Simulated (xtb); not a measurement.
xtb 6.7.1, GFN2-xTB: Zn(F)(acac)(NH3)2 (CC1=CC(C)=[O]->[Zn](<-[NH3])(<-[NH3])([F])[O]1), 24 atoms. The geometry is a generated start, not checked to be a minimum at this level.

```yaml
run_flags: --grad
method: GFN2-xTB
"--acc": 1 (default)
"--etemp (K)": 300 (default)
basis_functions: 57
valence_electrons: 64
```

```xyz
24

Zn     1.1748    -0.2917    -0.5057
F      2.0860     1.1345    -0.8558
C     -2.7787     0.8728    -1.5040
C     -1.5978     0.4435    -0.6545
C     -1.6954     0.6393     0.7230
C     -0.6647     0.3510     1.6149
C     -0.8810     0.6675     3.0818
O      0.4504    -0.1526     1.3070
O     -0.6105    -0.0551    -1.2584
H     -3.7192     0.6199    -1.0202
H     -2.7399     1.9535    -1.6390
H     -2.7240     0.3982    -2.4813
H     -2.6028     1.0753     1.1094
H     -0.3910     1.6144     3.3087
H     -1.9365     0.7495     3.3215
H     -0.4180    -0.1044     3.6944
N      2.8593    -1.2355     0.4257
H      2.6159    -1.1588     1.4068
H      3.5397    -0.5086     0.2306
H      3.2786    -2.1422     0.2603
N      1.6552    -1.1893    -2.3769
H      0.9605    -1.8257    -2.7506
H      2.5812    -1.5519    -2.5730
H      1.5579    -0.3036    -2.8648
```

Charge 0 and multiplicity 1 are set for this test and not shown to be the ground state.

One run each on 1 thread. Values of broydamp tried: 0.02, 0.05, 0.1, 0.2, 0.4 (default), 0.6, 0.8, 1.

Question: How does the count of SCC iterations change with broydamp, and where is it least?

Answer: Fewest SCC iterations, within one of each other: 0.2 with 13, 0.4 (default) with 12, 0.6 with 12, 0.8 with 13. The count rises to 20 at 0.02. All converge to one solution.

| broydamp | SCC iterations | end |
|---|---|---|
| 0.02 | 20 | same solution |
| 0.05 | 18 | same solution |
| 0.1 | 17 | same solution |
| 0.2 | 13 | same solution |
| 0.4 (default) | 12 | same solution |
| 0.6 | 12 | same solution |
| 0.8 | 13 | same solution |
| 1 | 14 | same solution |
